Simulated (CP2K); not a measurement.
CP2K 2026.2, DFT, PBE, Gaussian and plane waves, DZVP-MOLOPT bases, GTH-PBE potentials: wurtzite AlN, atoms displaced, 4 atoms. Basis and mesh were picked for this test and aren't claimed converged.

```text
&GLOBAL
  PROJECT run
  RUN_TYPE ENERGY_FORCE
  PRINT_LEVEL LOW
  &TIMINGS
    THRESHOLD 0.005
  &END TIMINGS
&END GLOBAL
&FORCE_EVAL
  METHOD Quickstep
  &DFT
    BASIS_SET_FILE_NAME BASIS_MOLOPT
    POTENTIAL_FILE_NAME GTH_POTENTIALS
    &QS
      METHOD GPW
      EPS_DEFAULT 1.0E-12
    &END QS
    &MGRID
      CUTOFF 400
      REL_CUTOFF 50
    &END MGRID
    &XC
      &XC_FUNCTIONAL PBE
      &END XC_FUNCTIONAL
    &END XC
    &SCF
      SCF_GUESS ATOMIC
      EPS_SCF 1.0E-6
      MAX_SCF 150
      &DIAGONALIZATION
        ALGORITHM STANDARD
      &END DIAGONALIZATION
      &MIXING
        METHOD BROYDEN_MIXING
        ALPHA 0.4
        NBUFFER 8
      &END MIXING
    &END SCF
    &KPOINTS
      SCHEME MONKHORST-PACK 4 4 4
      GAMMA_CENTERED T
    &END KPOINTS
  &END DFT
  &SUBSYS
    &CELL
      A 3.11200000 0.00000000 0.00000000
      B -1.55600000 2.69507100 0.00000000
      C 0.00000000 0.00000000 4.98200000
    &END CELL
    &COORD
      SCALED
      Al 0.00751300 0.00627000 0.99435000
      Al 0.34174800 0.66942000 0.49257600
      N 0.34069500 0.66906600 0.10985400
      N 0.99636900 0.00522400 0.61572500
    &END COORD
    &KIND Al
      ELEMENT Al
      BASIS_SET DZVP-MOLOPT-SR-GTH-q3
      POTENTIAL GTH-PBE-q3
    &END KIND
    &KIND N
      ELEMENT N
      BASIS_SET DZVP-MOLOPT-SR-GTH-q5
      POTENTIAL GTH-PBE-q5
    &END KIND
  &END SUBSYS
  &PRINT
    &FORCES ON
      NDIGITS 10
    &END FORCES
  &END PRINT
&END FORCE_EVAL
```

The program reports basis functions: 52.

Hardware: Intel Xeon 6 (Granite Rapids), 96 cores on 1 socket, 2 hardware threads a core, 3 L3 cache groups, 3 NUMA nodes.

Each time is the median wall time of two to five repeats, run one at a time on the otherwise empty machine; start-up is included. Processes are pinned to neighbouring cores unless said otherwise. The build: conda-forge: MPICH, OpenMP, OpenBLAS, FFTW, ScaLAPACK, ELPA, COSMA, DBCSR on BLAS; another build can shift the numbers. Scratch files lie in a memory file system.

Started as
```bash
OMP_NUM_THREADS=1 mpirun -np 64 cp2k.psmp -i run.inp
```
(64 ranks) it takes 6.5 s and 11 SCF steps.

### Question
What happens to the run time with 62 ranks?

### Answer
About 14 s (2 runs within 1 %): 2.1× as long, on 62 cores in place of 64, so 2.0× the core-time. The largest move is in message passing and waiting (mp_*): 3.9 s to 9.0 s. Change in the result: energy under 0.001 meV/atom, forces (largest component) equal as printed.
